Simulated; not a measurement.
Consider the energy of one form of B over another. The value is E(A) − E(B), in meV per atom.

A: B (diamond, Fd-3m), 2 atoms in the cell; this is a structure built by hand that this text hasn't matched to a measured one, k-point mesh 16×16×16 on the run's own vectors.
```yaml
crystal:
  lattice:
    - [0.00000, 2.02585, 2.02585]
    - [2.02585, 0.00000, 2.02585]
    - [2.02585, 2.02585, 0.00000]
  atoms:
    - { symbol: B, position: [0.50000, 0.50000, 0.50000] }
    - { symbol: B, position: [0.75000, 0.75000, 0.75000] }
```

B: B (R-3m), 12 atoms in the cell, k-point mesh 8×8×8 on the run's own vectors.
```
CELL_PARAMETERS angstrom
     -2.44918     4.24211     0.00000
     -4.89836     0.00000     0.00000
     -2.44918     1.41404     4.18189
ATOMIC_POSITIONS crystal
  B  0.65407 0.01028 0.32537
  B  0.34593 0.98972 0.67463
  B  0.01028 0.01028 0.32537
  B  0.98972 0.98972 0.67463
  B  0.01028 0.65407 0.32537
  B  0.98972 0.34593 0.67463
  B  0.63062 0.22103 0.92732
  B  0.36938 0.77897 0.07268
  B  0.22103 0.22103 0.92732
  B  0.77897 0.77897 0.07268
  B  0.22103 0.63062 0.92732
  B  0.77897 0.36938 0.07268
```

Computed with an electronic-structure code (plane waves, PAW), its PAW set soft_1, cutoff 420 eV. The structures are at rest with PBE. Neutral cells; Fermi-Dirac smearing of at most 0.05 eV in the solids, energies taken to zero width. A dispersion term (D3(BJ), or D4 for r2SCAN) was computed beside these levels and is taken off wherever the name lacks it. No zero-point or thermal terms. No structure search was made; lower ones may exist. No phonons were computed, so the higher form may be unstable once its symmetry is let go.

**Question.** What is the computed value (PBE)?

**Answer.** 947 meV/atom for A less B, so B (R-3m) (B) lies lower.

The program is a quantum-chemistry and plane-wave code.
